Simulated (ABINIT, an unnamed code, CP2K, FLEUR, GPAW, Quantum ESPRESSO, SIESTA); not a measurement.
**One structure in several programs: LiH (Fm-3m, 2 atoms in the cell)**

Self-consistent single point.

```
LiH
1.0
    0.00000     2.04277     2.04277
    2.04277     0.00000     2.04277
    2.04277     2.04277     0.00000
Li H
1 1
Direct
  0.00000   0.00000   0.00000
  0.50000   0.50000   0.50000
```

Shared settings, as the unnamed code writes them: kpoints.mp_grid.grid = 14 14 14; scf.occupations.method = fixed. Potentials and cutoffs stand in the table.

```
code                                                                                                                                      model  pressure (GPa)  gap on the mesh (eV)           cutoff
----------------  -----------------------------------------------------------------------------------------------------------------------------  --------------  --------------------  ---------------
unnamed                                                                                                 PBEsol, default PAW files made with PBE           -2.66                 2.793          default
CP2K                                                                 PBEsol, GPW, DZVP-MOLOPT-SR-GTH basis, GTH-PBE potentials (GTH_POTENTIALS)           -3.56                 2.354      grid 450 Ry
GPAW                                                                                      PBEsol, GPAW PAW datasets PBEsol (made by gpaw-setup)           -2.41                 2.795           850 eV
SIESTA            GGA PBEsol, numerical atomic orbitals TZP, PseudoDojo PBEsol standard norm-conserving potentials (rewritten from UPF to PSML)           -2.24                 2.906      grid 350 Ry
FLEUR                                                                           PBEsol, all-electron FLAPW (FLEUR), scalar-relativistic valence               –                 2.794  Kmax 4.5 1/bohr
ABINIT                                                           PBEsol, norm-conserving pseudopotentials (PseudoDojo nc-sr-04 PBEsol standard)           -2.59                 2.799          1007 eV
Quantum ESPRESSO                                                                           PBEsol, SSSP 1.1.2 efficiency (PBE) pseudopotentials           -2.53                 2.805            55 Ry
```

A dash marks a value that a program does not give, or that is left out as unsure.

Gaps are read on the mesh.

The spread over the programs that give each value: pressure within 1.32 GPa; gap on the mesh within 0.552 eV.

CP2K and SIESTA use small atom-centred bases, whose incompleteness enters pressures, forces and empty levels differently from a plane-wave cutoff. FLEUR treats all electrons, but the usual bases taken here (sphere radii, linearisation, local orbitals, empty states) were not tested for convergence, so the values are no reference for the others. The unnamed code's pressure is given at a fixed set of plane waves, as the other plane-wave codes print theirs; with its correction for the finite basis it is -2.56 GPa. In the gap, CP2K (by 0.442) lies more than 0.12 eV from the median of the plane-wave programs.

The starting cell comes from a database of computed structures (which also holds hypothetical and non-ambient phases and stackings), without a prior relaxation at this level. Its lattice was rescaled by a random factor within 2.5 % of one.

Keys are those of the unnamed code.
